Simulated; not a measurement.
## A computed series for CdSe: element substitutions

Take CdSe in the zinc blende structure (space group F-43m, No. 216; a = 6.196 Å) as the base.

Each row replaces one element on all its sites; cell and atoms are relaxed.

Method: PBE, PAW, cutoff 420 eV, no spin-orbit coupling, earlier PAW set.

Candidates:
(a) Se → As
(b) Cd → Ge
(c) Cd → Bi
(d) Se → Ge

For the base:

- Lattice parameter a: 6.196 Å

Problem. Order them by lattice parameter a, lowest first.

Solution. (a) Se → As (6.134 Å), (d) Se → Ge (6.177 Å), (b) Cd → Ge (6.347 Å), (c) Cd → Bi (6.797 Å)

Whether these cells are dynamically stable was not tested. As relaxed here, CdAs, GeSe, BiSe and CdGe are hypothetical phases, not in the database extracts checked. The final runs are not spin-polarised. An odd electron count without spin: CdAs and BiSe.
